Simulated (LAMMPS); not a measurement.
Atomistic model of a symmetric tilt boundary about [001] in Ag (fcc), boundary plane (11 4 0) of one grain on (11 -4 0) of the other.

Model: classical force field (static), pair style eam, the elements' _u3.eam files (universal-3 set of Foiles, Baskes and Daw), run in LAMMPS.

```yaml
boundary energy (lowest found): 0.717 J/m²
excess_volume: 0.45 Å
"Σ": 137
rotation_about_the_axis: 39.97 °
disorientation (full cubic symmetry): 39.97 °
largest_excess_energy_of_an_atom: 0.25 eV
lattice constant at 0 K: 4.090 Å
cost: roughly 70 core-seconds
```

Potential: the _u3.eam files of the LAMMPS distribution; the Cu file's header cites Foiles et al, Phys Rev B, 33, 7983 (1986).
